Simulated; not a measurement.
Consider the energy of configuration A over configuration B. The value is E(A) − E(B).

Cell A: a supercell of 128 sites of SiC (4H, P6₃mc) with V on a Si site (4 C at 1.97 Å); an odd number of electrons; spin state with PBE: net moment 1.0 μB a cell, k-point mesh 2×2×2.
```xyz
128
Lattice="12.3764 0.0000 0.0000 -6.1882 10.7183 0.0000 0.0000 0.0000 10.1293" Properties=species:S:1:pos:R:3 pbc="T T T"
V      1.5470     0.8932     9.4903
Si    -0.0017     1.7874     4.4369
Si    -0.0086    -0.0050     6.9605
Si    -0.0048    -0.0028     1.9161
C      1.5470     0.8932     7.5230
C     -0.0015     1.7872     2.5334
C     -0.0062    -0.0036     5.0624
C     -0.0570    -0.0329     0.0292
Si    -0.0070     3.5827     9.4981
Si    -1.5466     4.4661     4.4348
Si    -1.5481     2.6802     6.9676
Si    -1.5468     2.6794     1.9019
C     -0.0013     3.5761     7.5939
C     -1.5464     4.4660     2.5300
C     -1.5481     2.6802     5.0710
C     -1.5498     2.6812     0.0036
Si    -1.5484     6.2516     9.4986
Si    -3.0938     7.1458     4.4348
Si    -3.0944     5.3590     6.9667
Si    -3.0938     5.3593     1.9026
C     -1.5479     6.2518     7.5958
C     -3.0937     7.1460     2.5300
C     -3.0942     5.3591     5.0688
C     -3.0943     5.3590     0.0050
Si    -3.0890     8.9209     9.4981
Si    -4.6411     9.8231     4.4369
Si    -4.6411     8.0375     6.9676
Si    -4.6411     8.0390     1.9019
C     -3.0918     8.9291     7.5939
C     -4.6411     9.8234     2.5334
C     -4.6411     8.0375     5.0710
C     -4.6411     8.0355     0.0036
Si     4.6532     0.8942     9.4981
Si     3.0958     1.7874     4.4369
Si     3.1027    -0.0050     6.9605
Si     3.0989    -0.0028     1.9161
C      4.6447     0.8926     7.5939
C      3.0956     1.7872     2.5334
C      3.1002    -0.0036     5.0624
C      3.1511    -0.0329     0.0292
Si     3.1011     3.5827     9.4981
Si     1.5470     4.4726     4.4357
Si     1.5470     2.6895     6.9605
Si     1.5470     2.6851     1.9161
C      3.0954     3.5761     7.5939
C      1.5470     4.4742     2.5366
C      1.5470     2.6867     5.0624
C      1.5470     2.7454     0.0292
Si     1.5470     6.2532     9.4997
Si     0.0004     7.1457     4.4344
Si    -0.0012     5.3610     6.9673
Si     0.0000     5.3607     1.9023
C      1.5470     6.2524     7.5951
C      0.0006     7.1459     2.5311
C     -0.0010     5.3607     5.0704
C     -0.0040     5.3664     0.0049
Si     0.0007     8.9315     9.4997
Si    -1.5413     9.8218     4.4357
Si    -1.5460     8.0367     6.9673
Si    -1.5457     8.0379     1.9023
C      0.0001     8.9318     7.5951
C     -1.5399     9.8210     2.5366
C     -1.5462     8.0371     5.0704
C     -1.5428     8.0316     0.0049
Si     7.7352     0.8947     9.4986
Si     6.1881     1.7859     4.4348
Si     6.1905     0.0001     6.9673
Si     6.1896    -0.0007     1.9023
C      7.7352     0.8941     7.5958
C      6.1879     1.7858     2.5300
C      6.1900     0.0001     5.0704
C      6.1965    -0.0001     0.0049
Si     6.1903     3.5740     9.4996
Si     4.6407     4.4661     4.4348
Si     4.6422     2.6802     6.9676
Si     4.6409     2.6794     1.9019
C      6.1891     3.5733     7.5956
C      4.6405     4.4660     2.5300
C      4.6422     2.6802     5.0710
C      4.6439     2.6812     0.0036
Si     4.6425     6.2516     9.4986
Si     3.0937     7.1457     4.4344
Si     3.0953     5.3610     6.9673
Si     3.0941     5.3607     1.9023
C      4.6420     6.2518     7.5958
C      3.0935     7.1459     2.5311
C      3.0951     5.3607     5.0704
C      3.0981     5.3664     0.0049
Si     3.0934     8.9315     9.4997
Si     1.5470     9.8247     4.4344
Si     1.5470     8.0387     6.9678
Si     1.5470     8.0387     1.9026
C      3.0940     8.9318     7.5951
C      1.5470     9.8244     2.5311
C      1.5470     8.0387     5.0701
C      1.5470     8.0387     0.0054
Si    10.8172     0.8942     9.4981
Si     9.2824     1.7859     4.4348
Si     9.2800     0.0001     6.9673
Si     9.2809    -0.0007     1.9023
C     10.8258     0.8926     7.5939
C      9.2825     1.7858     2.5300
C      9.2805     0.0001     5.0704
C      9.2740    -0.0001     0.0049
Si     9.2802     3.5740     9.4996
Si     7.7352     4.4659     4.4340
Si     7.7352     2.6799     6.9667
Si     7.7352     2.6792     1.9026
C      9.2814     3.5733     7.5956
C      7.7352     4.4659     2.5299
C      7.7352     2.6797     5.0688
C      7.7352     2.6797     0.0050
Si     7.7352     6.2499     9.4996
Si     6.1878     7.1458     4.4348
Si     6.1885     5.3590     6.9667
Si     6.1879     5.3593     1.9026
C      7.7352     6.2513     7.5956
C      6.1878     7.1460     2.5300
C      6.1883     5.3591     5.0688
C      6.1884     5.3590     0.0050
Si     6.1831     8.9209     9.4981
Si     4.6354     9.8218     4.4357
Si     4.6401     8.0367     6.9673
Si     4.6398     8.0379     1.9023
C      6.1859     8.9291     7.5939
C      4.6340     9.8210     2.5366
C      4.6403     8.0371     5.0704
C      4.6369     8.0316     0.0049
```

Cell B: a supercell of 128 sites of SiC (4H, P6₃mc) with V on a Si site (4 C at 1.97–1.99 Å); an odd number of electrons; spin state with PBE: net moment 1.0 μB a cell, k-point mesh 2×2×2.
```yaml
crystal:
  lattice:
    - [12.37638, 0.00000, 0.00000]
    - [-6.18819, 10.71826, 0.00000]
    - [0.00000, 0.00000, 10.12928]
  atoms:
    - { symbol: Si, position: [0.16814, 0.08407, 0.93887] }
    - { symbol: Si, position: [0.08363, 0.16726, 0.43753] }
    - { symbol: V, position: [0.00000, 0.00000, 0.69219] }
    - { symbol: Si, position: [0.00000, 0.00000, 0.18807] }
    - { symbol: C, position: [0.17468, 0.08734, 0.75268] }
    - { symbol: C, position: [0.08357, 0.16714, 0.24917] }
    - { symbol: C, position: [0.00000, 0.00000, 0.49577] }
    - { symbol: C, position: [0.00000, 0.00000, 0.99931] }
    - { symbol: Si, position: [0.16672, 0.33344, 0.93794] }
    - { symbol: Si, position: [0.08342, 0.41689, 0.43766] }
    - { symbol: Si, position: [0.00021, 0.25142, 0.68754] }
    - { symbol: Si, position: [0.00009, 0.25033, 0.18803] }
    - { symbol: C, position: [0.16683, 0.33367, 0.74984] }
    - { symbol: C, position: [0.08345, 0.41688, 0.24981] }
    - { symbol: C, position: [0.00006, 0.25030, 0.50019] }
    - { symbol: C, position: [0.00019, 0.25054, 0.00088] }
    - { symbol: Si, position: [0.16666, 0.58333, 0.93779] }
    - { symbol: Si, position: [0.08342, 0.66654, 0.43766] }
    - { symbol: Si, position: [0.00018, 0.50009, 0.68760] }
    - { symbol: Si, position: [0.00002, 0.50001, 0.18784] }
    - { symbol: C, position: [0.16673, 0.58336, 0.74973] }
    - { symbol: C, position: [0.08345, 0.66656, 0.24981] }
    - { symbol: C, position: [0.00007, 0.50004, 0.50025] }
    - { symbol: C, position: [0.00004, 0.50002, 0.00047] }
    - { symbol: Si, position: [0.16672, 0.83328, 0.93794] }
    - { symbol: Si, position: [0.08363, 0.91637, 0.43753] }
    - { symbol: Si, position: [0.00021, 0.74880, 0.68754] }
    - { symbol: Si, position: [0.00009, 0.74976, 0.18803] }
    - { symbol: C, position: [0.16683, 0.83317, 0.74984] }
    - { symbol: C, position: [0.08357, 0.91643, 0.24917] }
    - { symbol: C, position: [0.00006, 0.74976, 0.50019] }
    - { symbol: C, position: [0.00019, 0.74965, 0.00088] }
    - { symbol: Si, position: [0.41684, 0.08331, 0.93769] }
    - { symbol: Si, position: [0.33338, 0.16669, 0.43780] }
    - { symbol: Si, position: [0.25120, 0.99979, 0.68754] }
    - { symbol: Si, position: [0.25024, 0.99991, 0.18803] }
    - { symbol: C, position: [0.41757, 0.08331, 0.74966] }
    - { symbol: C, position: [0.33333, 0.16667, 0.24981] }
    - { symbol: C, position: [0.25024, 0.99994, 0.50019] }
    - { symbol: C, position: [0.25035, 0.99981, 0.00088] }
    - { symbol: Si, position: [0.41684, 0.33353, 0.93769] }
    - { symbol: Si, position: [0.33346, 0.41689, 0.43766] }
    - { symbol: Si, position: [0.25120, 0.25142, 0.68754] }
    - { symbol: Si, position: [0.25024, 0.25033, 0.18803] }
    - { symbol: C, position: [0.41757, 0.33426, 0.74966] }
    - { symbol: C, position: [0.33344, 0.41688, 0.24981] }
    - { symbol: C, position: [0.25024, 0.25030, 0.50019] }
    - { symbol: C, position: [0.25035, 0.25054, 0.00088] }
    - { symbol: Si, position: [0.41667, 0.58333, 0.93779] }
    - { symbol: Si, position: [0.33333, 0.66667, 0.43773] }
    - { symbol: Si, position: [0.25012, 0.50025, 0.68784] }
    - { symbol: Si, position: [0.25005, 0.50010, 0.18781] }
    - { symbol: C, position: [0.41664, 0.58336, 0.74973] }
    - { symbol: C, position: [0.33333, 0.66667, 0.24975] }
    - { symbol: C, position: [0.25003, 0.50006, 0.50038] }
    - { symbol: C, position: [0.25004, 0.50008, 0.00042] }
    - { symbol: Si, position: [0.41667, 0.83334, 0.93779] }
    - { symbol: Si, position: [0.33346, 0.91658, 0.43766] }
    - { symbol: Si, position: [0.25012, 0.74988, 0.68784] }
    - { symbol: Si, position: [0.25005, 0.74995, 0.18781] }
    - { symbol: C, position: [0.41664, 0.83327, 0.74973] }
    - { symbol: C, position: [0.33344, 0.91655, 0.24981] }
    - { symbol: C, position: [0.25003, 0.74997, 0.50038] }
    - { symbol: C, position: [0.25004, 0.74996, 0.00042] }
    - { symbol: Si, position: [0.66647, 0.08331, 0.93769] }
    - { symbol: Si, position: [0.58332, 0.16665, 0.43777] }
    - { symbol: Si, position: [0.49991, 0.99982, 0.68760] }
    - { symbol: Si, position: [0.49999, 0.99998, 0.18784] }
    - { symbol: C, position: [0.66574, 0.08331, 0.74966] }
    - { symbol: C, position: [0.58333, 0.16666, 0.24971] }
    - { symbol: C, position: [0.49996, 0.99993, 0.50025] }
    - { symbol: C, position: [0.49998, 0.99996, 0.00047] }
    - { symbol: Si, position: [0.66667, 0.33333, 0.93772] }
    - { symbol: Si, position: [0.58332, 0.41668, 0.43777] }
    - { symbol: Si, position: [0.50013, 0.25006, 0.68783] }
    - { symbol: Si, position: [0.49999, 0.25000, 0.18780] }
    - { symbol: C, position: [0.66667, 0.33333, 0.74974] }
    - { symbol: C, position: [0.58333, 0.41667, 0.24971] }
    - { symbol: C, position: [0.50002, 0.25001, 0.50038] }
    - { symbol: C, position: [0.50000, 0.25000, 0.00030] }
    - { symbol: Si, position: [0.66647, 0.58316, 0.93769] }
    - { symbol: Si, position: [0.58311, 0.66654, 0.43766] }
    - { symbol: Si, position: [0.49991, 0.50009, 0.68760] }
    - { symbol: Si, position: [0.49999, 0.50001, 0.18784] }
    - { symbol: C, position: [0.66574, 0.58243, 0.74966] }
    - { symbol: C, position: [0.58312, 0.66656, 0.24981] }
    - { symbol: C, position: [0.49996, 0.50004, 0.50025] }
    - { symbol: C, position: [0.49998, 0.50002, 0.00047] }
    - { symbol: Si, position: [0.66656, 0.83328, 0.93794] }
    - { symbol: Si, position: [0.58311, 0.91658, 0.43766] }
    - { symbol: Si, position: [0.49975, 0.74988, 0.68784] }
    - { symbol: Si, position: [0.49990, 0.74995, 0.18781] }
    - { symbol: C, position: [0.66633, 0.83317, 0.74984] }
    - { symbol: C, position: [0.58312, 0.91655, 0.24981] }
    - { symbol: C, position: [0.49994, 0.74997, 0.50038] }
    - { symbol: C, position: [0.49992, 0.74996, 0.00042] }
    - { symbol: Si, position: [0.91593, 0.08407, 0.93887] }
    - { symbol: Si, position: [0.83331, 0.16669, 0.43780] }
    - { symbol: Si, position: [0.74858, 0.99979, 0.68754] }
    - { symbol: Si, position: [0.74967, 0.99991, 0.18803] }
    - { symbol: C, position: [0.91266, 0.08734, 0.75268] }
    - { symbol: C, position: [0.83333, 0.16667, 0.24981] }
    - { symbol: C, position: [0.74970, 0.99994, 0.50019] }
    - { symbol: C, position: [0.74946, 0.99981, 0.00088] }
    - { symbol: Si, position: [0.91669, 0.33353, 0.93769] }
    - { symbol: Si, position: [0.83335, 0.41668, 0.43777] }
    - { symbol: Si, position: [0.74994, 0.25006, 0.68783] }
    - { symbol: Si, position: [0.75000, 0.25000, 0.18780] }
    - { symbol: C, position: [0.91669, 0.33426, 0.74966] }
    - { symbol: C, position: [0.83334, 0.41667, 0.24971] }
    - { symbol: C, position: [0.74999, 0.25001, 0.50038] }
    - { symbol: C, position: [0.75000, 0.25000, 0.00030] }
    - { symbol: Si, position: [0.91669, 0.58316, 0.93769] }
    - { symbol: Si, position: [0.83331, 0.66662, 0.43780] }
    - { symbol: Si, position: [0.74994, 0.49987, 0.68783] }
    - { symbol: Si, position: [0.75000, 0.50001, 0.18780] }
    - { symbol: C, position: [0.91669, 0.58243, 0.74966] }
    - { symbol: C, position: [0.83333, 0.66667, 0.24981] }
    - { symbol: C, position: [0.74999, 0.49998, 0.50038] }
    - { symbol: C, position: [0.75000, 0.50000, 0.00030] }
    - { symbol: Si, position: [0.91593, 0.83186, 0.93887] }
    - { symbol: Si, position: [0.83274, 0.91637, 0.43753] }
    - { symbol: Si, position: [0.74858, 0.74880, 0.68754] }
    - { symbol: Si, position: [0.74967, 0.74976, 0.18803] }
    - { symbol: C, position: [0.91266, 0.82532, 0.75268] }
    - { symbol: C, position: [0.83286, 0.91643, 0.24917] }
    - { symbol: C, position: [0.74970, 0.74976, 0.50019] }
    - { symbol: C, position: [0.74946, 0.74965, 0.00088] }
```

Computed with an electronic-structure code (plane waves, PAW), its PAW set soft_1, cutoff 420 eV. The structures are at rest with PBE, within the held lattices; other levels are single points on them. Some cells are metallic or hold partly filled levels, where a hybrid on a coarse mesh is less sure. Neutral cells; Fermi-Dirac smearing of at most 0.05 eV in the solids, energies taken to zero width. The lattices are those relaxed with PBE, so at other levels the solids can be strained, which adds to the spread. Larger cells are relaxed from a start prepared with the learned potential CHGNet till forces fall under 0.03 eV/Å, which some starts already meet. A dispersion term (D3(BJ), or D4 for r2SCAN) was computed beside these levels and is taken off wherever the name lacks it. Space groups of crystals are read within 0.01 Å. Nuclei at rest; no vibrational terms. Cells are local rest points, mostly with their start's symmetry. Spin states are those reached from the starting moments, not proven ground states. No correction for cell size. Cell A has symmetry P3m1 within 0.02 Å and got no random move, so less symmetric positions, which may lie lower, weren't tried. Cell B has symmetry P3m1 within 0.02 Å and got no random move, so less symmetric positions, which may lie lower, weren't tried.

Problem. What is the computed value (PBE)?

Solution. 0.01 eV for A less B, too close to call.

Problem. What do the other levels give, and how wide is the spread?

Solution. 
| Level | value (eV) | less PBE |
|---|---|---|
| HSE06 | 0.02 | 0.01 |

The levels shown span only 0.01 eV, too little to tell them apart.

The program is an electronic-structure code.
